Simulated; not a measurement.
```yaml
crystal:
  lattice:
    - [17.00000, 0.00000, 0.00000]
    - [0.00000, 15.50000, 0.00000]
    - [0.00000, 0.00000, 3.91040]
  atoms:
    - { symbol: Na, position: [0.32642, 0.30928, 0.00000] }
    - { symbol: Na, position: [0.32107, 0.50000, 0.50000] }
    - { symbol: Na, position: [0.32642, 0.69072, 0.00000] }
    - { symbol: Na, position: [0.50000, 0.30284, 0.50000] }
    - { symbol: Na, position: [0.50000, 0.50000, 0.00000] }
    - { symbol: Na, position: [0.50000, 0.69716, 0.50000] }
    - { symbol: Na, position: [0.67358, 0.30928, 0.00000] }
    - { symbol: Na, position: [0.67893, 0.50000, 0.50000] }
    - { symbol: Na, position: [0.67358, 0.69072, 0.00000] }
```

All values below come from PBE (plane waves to 420 eV, PAW). Mesh 1×1×12. No spin polarisation. Isolated but for its images some 11 Å away. A model structure. Only distortions within the start's symmetry and period were free. Buckling under compression is shut out by symmetry and the short period.

Q: Say what this body is, and give its properties.

A: Bare Na wire along [110], 9 atoms a period. An idealised model, cut from the bulk lattice.
* **largest distance between nuclei across the axis**: 8.35 Å
* **energy over the bulk Na**: +204 meV/atom
* **PBE gap**: none (under 0.01 eV)
* **crossings of the Fermi level between Γ and the zone edge (49 points)**: 6, each for both spins (ideal conductance 6 × 2e²/h)
* **work function (PBE)**: 2.69 eV
* **axial stiffness dF/dε**: 16 nN
